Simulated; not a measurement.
Band offsets of HgS less BeTe at a (001) junction, both in the zinc blende type (HgS held in this type, which need not be the stable form) on the lattice of BeTe, plain interfaces, from a 6/6 superlattice relaxed at PBE. Every level ran on that geometry; hybrids on coarser meshes.

Levels used, each named beside its values: PBE (plane waves to 420 eV, PAW); HSE06 (plane waves to 420 eV, PAW); HSE06 with spin-orbit coupling (plane waves to 420 eV, PAW). Geometries and values that name no level are of the first. Values not marked SOC have no spin–orbit coupling. Its k-point mesh 8×8×1, Fermi–Dirac width 0.01 eV. HSE06 ran on meshes of its own (5×5×4, 5×5×3, 4×4×1, 4×4×3); its edges and gaps are taken over the mesh and over extra points off it, mostly where PBE has its edges.

| level | valence offset (eV) | conduction offset (eV) | alignment |
|---|---|---|---|
| HSE06 | -0.33 | -2.84 | – |
| HSE06+SOC | -0.44 | -2.65 | type III |

Why is there no PBE row?

PBE closes the gap, or all but closes it, in a layer or in the superlattice, so band counts don't tell its edges and its line-up can't be trusted.
